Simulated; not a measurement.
TiC: response to strain

Take TiC in the rock salt structure (space group Fm-3m, No. 225; a = 4.333 Å; relaxed with 0.1 eV smearing) as the base. Axes: x, y, z lie along the cube axes.

Strains are applied to the cell and any free atomic positions relax; under biaxial strain the out-of-plane vector relaxes too.

Method: PBE, PAW, 420 eV (no SOC).

Candidates:
(a) strain tensor (xx, yy, zz, yz, xz, xy) = (+0.41, +2.38, +0.41, +0.63, +0.76, −0.15) %
(b) biaxial strain +4.44 %, plane normal [111], relaxed out of plane
(c) uniaxial strain ε_xx = +0.97 %
(d) uniaxial strain ε_yy = +4.69 %
(e) uniaxial strain ε_zz = −2.78 %

Notes on the quantities. energy relative to the base: free energy F.

Question: Order them by energy relative to the base, highest first.

Answer: (b) biaxial strain +4.44 %, plane normal [111], relaxed out of plane (+61 meV/atom), (d) uniaxial strain ε_yy = +4.69 % (+30 meV/atom), (e) uniaxial strain ε_zz = −2.78 % (+14 meV/atom), (a) strain tensor (xx, yy, zz, yz, xz, xy) = (+0.41, +2.38, +0.41, +0.63, +0.76, −0.15) % (+13 meV/atom), (c) uniaxial strain ε_xx = +0.97 % (+1.5 meV/atom)

Whether these cells are dynamically stable was not tested. The final runs are not spin-polarised.
